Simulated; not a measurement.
Wall time of one geometry of naphthalene (C10H8) on 8 threads on AMD EPYC 9R45. Gaussian bases, the program's default integral fits (RI-MP2: def2-universal-jkfit and cc-pVTZ-RIFIT), an otherwise idle machine; small jobs can leave threads idle. Runs that failed, didn't converge or took under half a second are not listed.

```tsv
level/basis	basis functions	asked for	time
RI-MP2/cc-pVTZ	412	energy	1.1 s
PBE/def2-TZVPD	442	energy and forces	1.6 s
r2SCAN/def2-TZVPD	442	energy and forces	2.2 s
PBE0/def2-TZVPD	442	energy and forces	3.2 s
wB97M-V/def2-TZVPD	442	energy and forces	5.7 s
CCSD(T)/cc-pVDZ	180	energy	15 s
```
